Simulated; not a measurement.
B20 (FeSi-type) MnGe was calculated with LDA (PAW).

Run with plane-wave cutoff 520 eV, 12×12×12 k mesh, Fermi–Dirac smearing 0.05 eV, spin-polarised start, scalar-relativistic PAW data made under PBE.

Response to compression and expansion:

| V (Å³/atom) | P (GPa) | moment (μB per cell of 8 atoms) |
|---|---|---|
| 11.615 | 8.87 | 3.51 |
| 11.857 | 4.19 | 3.72 |
| 12.099 | -0.01 | 3.88 |
| 12.341 | -3.77 | 4.02 |
| 12.583 | -7.04 | 4.20 |

Note: the magnetic order was assumed to be ferromagnetic, not searched for or taken from measurement (real MnGe is a helimagnet at low temperature); the relaxation could not lower the start's symmetry, so the cell can be a saddle point above a distorted one.
